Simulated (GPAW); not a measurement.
**A short convergence ladder for BaGaSnH (P3m1, 4 atoms in the cell)**

```xyz
4
Lattice="4.6324 0.0000 0.0000 -2.3162 4.0118 0.0000 0.0000 0.0000 5.4251" Properties=species:S:1:pos:R:3 pbc="T T T"
Ba     0.0000     2.6745     5.4743
Ga     0.0000     0.0000     2.2421
Sn     2.3162     1.3373     2.9336
H      0.0000     0.0000     0.4872
```

Base method: LDA (Perdew-Wang 92), GPAW PAW datasets LDA (gpaw-data 1.0.1) (plane waves; GPAW).

Base settings: mode = pw; ecut = 800 eV; xc = LDA; kpts = 2 2 2; mesh shift (steps) = 0 0 0; occupations.name = fermi-dirac; occupations.width = 0.1 eV; nbands = -4; convergence.density = 1e-05 e/electron; convergence.bands = -2.

Core times come from one kind of shared machine, to one figure; runs under 30 s give none.

**The relaxed cell against the cutoff**

On BaGaSnH (P3m1, 4 atoms in the cell): atoms on their sites.

In this ladder: nbands = -8; convergence.bands = default; optimizer = BFGS; fmax = 0.03 eV/Å.

The mesh stays at the base's, so the ladder's end is converged at best in this setting alone.

Only quantities that move along the ladder and can be compared are tabulated.

```csv
ecut,relaxed volume (Å³/atom),relaxation steps,core time / last (rough)
480 eV,21.958,26,0.2
560 eV,22.064,23,0.3
680 eV,22.114,23,0.4
800 eV,22.117,22,0.3
960 eV,22.124,23,0.6
1200 eV,22.119,23,0.7
1600 eV,22.117,23,1
```

Coarsest ecut that holds the relaxed volume within 0.111 Å³/atom of the last step, with all finer ones: 560 eV, at about 0.3 of the last step's time; the step before is off by 0.16 Å³/atom.

At the lowest cutoff the cell relaxes to a volume 0.7 % smaller than at the highest.

On the base run: the starting cell comes from a database of computed structures (which also holds hypothetical and non-ambient phases and stackings), without a prior relaxation at this level. Its lattice was rescaled by up to half a per cent. One atom was moved a little off its site on purpose. Without a gap this mesh is coarse (it stands for a supercell whose shortest vector is 9 Å).

Left out of this page: 1 run of the series failed or unconverged.
